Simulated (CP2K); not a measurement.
CP2K run on KCl (rock salt, Fm-3m, lowered to I4mm at the start by displacing one atom; 2 atoms in the cell): relaxation of the atoms.

Computed with PBE, GPW, DZVP-MOLOPT-SR-GTH basis, GTH-PBE potentials (GTH_POTENTIALS) run with CP2K.

The change in words: one atom moved by 0.15 angstrom; EPS_SCF: 1e-06 → 1e-07; EXTRAPOLATION: default → USE_GUESS; MAX_FORCE: default → 6E-4; RMS_FORCE: default → 4E-4. Reference geometry:
```xyz
2
Lattice="4.4344 0.0000 0.0000 2.2172 3.8403 0.0000 2.2172 1.2801 3.6206" Properties=species:S:1:pos:R:3 pbc="T T T"
K      0.0000     0.0000     0.0000
Cl     4.4344     2.5602     1.8103
```

Reference input (self-consistent single point, DFT PBE, GPW, DZVP-MOLOPT-SR-GTH basis, GTH-PBE potentials (GTH_POTENTIALS)): CUTOFF = 500 Ry; REL_CUTOFF = 50 Ry; SMEAR/METHOD = FERMI_DIRAC; ELECTRONIC_TEMPERATURE = 232.09 K; KPOINTS/SCHEME = MONKHORST-PACK 3 3 3; XC_FUNCTIONAL = PBE; K/BASIS_SET = DZVP-MOLOPT-SR-GTH-q9; K/POTENTIAL = GTH-PBE-q9; Cl/BASIS_SET = DZVP-MOLOPT-SR-GTH-q7; Cl/POTENTIAL = GTH-PBE-q7; METHOD = GPW; EPS_DEFAULT = 1e-10. This run's input differs from it in these lines:

```diff
@@ -2,3 +2,3 @@
   PROJECT calc
-  RUN_TYPE ENERGY_FORCE
+  RUN_TYPE GEO_OPT
   PRINT_LEVEL MEDIUM
@@ -14,2 +14,3 @@
       EPS_DEFAULT 1E-10
+      EXTRAPOLATION USE_GUESS
     &END QS
@@ -22,3 +23,3 @@
       SCF_GUESS ATOMIC
-      EPS_SCF 1E-6
+      EPS_SCF 1E-7
       MAX_SCF 100
@@ -67,3 +68,3 @@
     &COORD
-      K        0.00000000     0.00000000     0.00000000
+      K        0.10606543     0.06123690    -0.08660206
       Cl       4.43435850     2.56017800     1.81031950
@@ -86,2 +87,18 @@
 &END FORCE_EVAL
+&MOTION
+  &GEO_OPT
+    OPTIMIZER BFGS
+    MAX_ITER 60
+    MAX_FORCE 6E-4
+    RMS_FORCE 4E-4
+  &END GEO_OPT
+  &PRINT
+    &CELL ON
+    &END CELL
+    &RESTART OFF
+    &END RESTART
+    &RESTART_HISTORY OFF
+    &END RESTART_HISTORY
+  &END PRINT
+&END MOTION
```

Output, abridged:

```
 SCF WAVEFUNCTION OPTIMIZATION

  Step     Update method      Time    Convergence         Total energy    Change
     1 NoMix/Diag. 0.40E+00      -     2.02218022       -43.3585777309 -4.34E+01
     2 Broy./Diag. 0.40E+00      -     0.07433904       -42.9531292182  4.05E-01
     3 Broy./Diag. 0.40E+00      -     0.03751479       -43.2787155309 -3.26E-01
     4 Broy./Diag. 0.40E+00      -     0.00743971       -43.3693963081 -9.07E-02
     5 Broy./Diag. 0.40E+00      -     0.00196230       -43.3658039103  3.59E-03
     6 Broy./Diag. 0.40E+00      -     0.00036330       -43.3720500063 -6.25E-03
   [... 2 lines left out ...]
     9 Broy./Diag. 0.40E+00      -     0.00000350       -43.3719211044 -2.16E-05
    10 Broy./Diag. 0.40E+00      -     0.00000042       -43.3719213051 -2.01E-07
    11 Broy./Diag. 0.40E+00      -     0.00000037       -43.3719183379  2.97E-06
    12 Broy./Diag. 0.40E+00      -     0.00000003       -43.3719175815  7.56E-07
  *** SCF run converged in    12 steps ***

  Overlap energy of the core charge distribution:               0.00000000000000
  Self energy of the core charge distribution:                -90.83796313157626
  Core Hamiltonian energy:                                     21.35152195847490
  Hartree energy:                                              33.44514864235602
  Exchange-correlation energy:                                 -7.33062505070752
  Electronic entropic energy:                                  -0.00000000000000
  Fermi energy:                                                 0.14504186039676

  Total energy:                                               -43.37191758145286
  Total energy (extrapolated to T->0):                        -43.37191758145286

                     Mulliken Population Analysis

   [... lines left out ...]
  Fermi energy:                                                 0.14481352807017
  Total energy:                                               -43.37227479198383
  Fermi energy:                                                 0.14462339537757
  Total energy:                                               -43.37255664279132
 ***                    GEOMETRY OPTIMIZATION COMPLETED                      ***
  Fermi energy:                                                 0.14462339537757
  Total energy:                                               -43.37255664279132
   [... lines left out ...]
                     Mulliken Population Analysis

 #  Atom  Element  Kind  Atomic population                           Net charge
       1     K        1          8.431160                              0.568840
       2     Cl       2          7.568840                             -0.568840
 # Total charge                             16.000000                  0.000000

 ENERGY| Total FORCE_EVAL ( QS ) energy [hartree]            -43.372556642791324
```

The run converged. 

Summary of the result:
```
Item                                                      Value
------------------------------------------------  -------------
Free energy E − TS                                -1180.2274 eV
Top of the valence band (on the code's own zero)       -0.03 eV
Gap on the k-point mesh                                 5.22 eV
Pressure                                               1.17 GPa
Relaxation steps                                              6
```

The starting cell has typed, rounded lattice constants, without a prior relaxation at this level. Its lattice was rescaled by up to half a per cent. For this run, on top of that: one atom moved by 0.15 angstrom. Values carry the incompleteness of an atom-centred basis.

Cost on one core of a shared machine: roughly 60 s.
